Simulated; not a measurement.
InN under a change: In → Ga

Start from InN in the wurtzite structure (space group P6_3mc, No. 186; a = 3.547 Å, c = 5.723 Å).

One thing is altered: full substitution In → Ga; the structure is relaxed again.

All numbers come from r2SCAN (plane waves to 500 eV, PAW, without spin-orbit coupling). Settings: 12×12×7 k-points, 0.05 eV Fermi–Dirac smearing, for the changed cell.

```yaml
volume_per_atom: 11.37 Å³ (base 15.59 Å³)
density: 6.11 g/cm³ (base 6.86 g/cm³)
c/a ratio: 1.628 (base 1.613)
space_group: P6_3mc (No. 186) (base P6_3mc (No. 186))
band_gap: "2.35 eV (uncertain: the Fermi level lies in a band; the base alone) (base 0.07 eV)"
```

Whether these cells are dynamically stable was not tested. A zero or small gap of InN can be the functional's error rather than a property of the material.

The program is a code for electronic structure.
